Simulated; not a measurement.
**TaSe₂ (P-3m1, No. 164, 3 atoms in the cell; start mp-11324; undistorted form, which takes a superstructure on cooling): properties by level of theory**

| level (code) | equilibrium lattice constant a (Å) | c axis length (Å) | cohesive energy (eV/atom) |
|---|---|---|---|
| LDA | 3.405 | [?] | 6.37 |
| PBE | 3.497 | [?] | 5.26 |
| PBEsol | [?] | 6.278 | 5.81 |
| PBE-D3(BJ) | [?] | 6.144 | 5.70 |

Q: Some entries are withheld; supply them.

A: 
- LDA, c axis length (Å): 6.099
- PBE, c axis length (Å): 6.965
- PBEsol, equilibrium lattice constant a (Å): 3.430
- PBE-D3(BJ), equilibrium lattice constant a (Å): 3.441

Caveats: the relaxation could not lower the start's symmetry, so the cell can be a saddle point above a distorted one (LDA, PBE, PBEsol, PBE-D3(BJ)). The program's density-functional and Hartree–Fock values are scalar-relativistic unless marked +SOC, with PAW data made under PBE.

Static lattice: no zero-point or thermal effects.

A start named mp-… is a Materials Project structure, which need not be a measured phase.
